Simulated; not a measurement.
## How far PBE and r2SCAN part for ZrN, uniaxial strain ε_zz = +5.96 %

The parent structure is ZrN in the rock salt structure (space group Fm-3m, No. 225; a = 4.596 Å; relaxed with 0.1 eV smearing). Axes: x, y, z lie along the cube axes.

(Cell as relaxed with PBE.)

Levels (PAW, earlier PAW set): PBE (420 eV, scalar-relativistic without spin-orbit coupling); r2SCAN (500 eV, no SOC).

Each level relaxes its own structure.

```json
[
 {"base": "volume per atom", "PBE": "12.13 Å³", "r2SCAN": "12.06 Å³"},
 {"base": "lattice parameter a", "PBE": "4.596 Å", "r2SCAN": "4.587 Å"},
 {"base": "band gap", "PBE": "zero", "r2SCAN": "zero"}
]
```

It is then changed as follows: uniaxial strain ε_zz = +5.96 %, all other strain components held at zero; the atoms relax in the strained cell.

```tsv
quantity	PBE	r2SCAN
pressure (mean of the normal stresses, compression positive)	-11.1 GPa	___
energy relative to the base (free energy F)	+56 meV/atom	___
shortest interatomic distance	2.298 Å	___
```

**Question.** What does r2SCAN give?

**Answer.** 
- pressure (mean of the normal stresses, compression positive), r2SCAN: -11.8 GPa
- energy relative to the base (free energy F), r2SCAN: +59 meV/atom
- shortest interatomic distance, r2SCAN: 2.293 Å

PBE's pressure lies 0.7 GPa above r2SCAN's; PBE's energy relative to the base lies 2.5 meV/atom below r2SCAN's; PBE's shortest interatomic distance lies 0.0044 Å above r2SCAN's (0.2 %). Neither level is exact; r2SCAN is the comparison here, not a measurement.

Stability against distortions was not tested. All final runs are without spin polarisation. An odd electron count without spin: ZrN.
